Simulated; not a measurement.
# In on the Al site (In_Al) in spinel MgAl2O4

Method: PBE, PAW (plane waves to 420 eV). A 1×1×1 supercell of 56 sites was used; the energies come from a 2×2×2 Γ-centred sampling of its zone. Site at the start: the Al site. Charged cells carry a point-charge image correction with potential alignment at far atoms. Dielectric constants: PBE linear response of the host. These values are not converged in cell size to better than tenths of an eV.  Spin–orbit coupling is left out. Each state is the lowest found from its start.

```tsv
charge	moment (μB)	point group	largest move off a lattice site (Å)	image correction with alignment (eV)
+1†	1.0	–	0.20	0.53
0	not spin-polarised	D3d	0.21	0.00
−1*	quenched	D3d	0.32	–
```

* At this level the carrier isn't localised at the defect: at charge −1 electrons occupy the conduction band. Such a state is shallow or no state of the defect, and this cell gives it no level.

† Not settled in this cell, so no level is given: charge +1: a level filled in part, level within 0.1 eV of a band edge or past it.

Point groups are those of the whole cell at tolerances of 0.03 and 0.1 Å ("near" where only the looser one holds); none is given for unsettled states.

Starting moments that weren't kept: charge −1 began with 1 μB and ended with 0.0.

Flagged in the runs: a doubtful potential alignment, a host whose relaxation on this sampling wasn't shown to rest.

All states together cost about 40 core-minutes (a rough figure).
